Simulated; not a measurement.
Start from Pb in the fcc (Cu type) structure (space group Fm-3m, No. 225; a = 5.040 Å; relaxed with 0.1 eV smearing). Axes: x, y, z lie along the cube axes.

Calculations: PBE, no spin-orbit coupling.

For the base:

| Quantity | Value |
|---|---|
| Band gap | zero |

Perturbation: the cell is compressed by 2.50 % along z with no lateral relaxation, atoms relaxed at fixed cell.

How does this affect the stress?

The stress (xx, yy, zz, yz, xz, xy; compression positive) is (1.0, 1.0, 1.3, 0.0, 0.0, 0.0) GPa.

Estimate the effect on the energy relative to the base.

The energy goes up by 3.1 meV/atom.

Estimate the effect on the band gap.

The band gap is still zero.

The cells carry an imposed strain or load. No phonon test of stability was made.
